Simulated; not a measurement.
**MgTe under a change: uniaxial strain ε_zz = +1.80 %**

Base system: MgTe in the wurtzite structure (space group P6_3mc, No. 186; a = 4.509 Å, c = 7.338 Å). Axes: x lies along a and z along c of the hexagonal cell.

Modification: the cell is stretched by 1.80 % along z with no lateral relaxation; the atoms relax in the strained cell.

Level of theory: LDA, without spin-orbit coupling. k-mesh 9×9×5 (Γ-centred); smearing 0.05 eV (Fermi–Dirac).

```csv
quantity,base,changed,shift
volume per atom,32.30 Å³,32.88 Å³,+0.58 Å³
space group,P6_3mc (No. 186),P6_3mc (No. 186),–
shortest interatomic distance,2.757 Å,2.771 Å,+0.014 Å
energy relative to the base (free energy F),0 meV/atom,+1.9 meV/atom,+1.9 meV/atom
"pressure (mean of the normal stresses, compression positive)",0.00 GPa,-0.67 GPa,-0.67 GPa
band gap (an upper bound: an edge found on the path is not a true extremum; the base alone),2.43 eV,2.30 eV,-0.124 eV
largest internal atomic displacement,–,0.013 Å,–
"stress (xx, yy, zz, yz, xz, xy; compression positive)",–,"(-0.47, -0.47, -1.07, 0.00, 0.00, 0.00) GPa",–
```

Final structure:

```xyz
4
Lattice="4.5089 0.0000 0.0000 -2.2544 3.9048 0.0000 0.0000 0.0000 7.4698" Properties=species:S:1:pos:R:3 pbc="T T T"
Mg     0.0000     2.6032     7.4811
Mg     2.2544     1.3016     3.7462
Te     0.0000     2.6032     2.7973
Te     2.2544     1.3016     6.5322
```

With Te present, leaving out spin-orbit coupling can change the band edges. Stability against distortions was not tested.
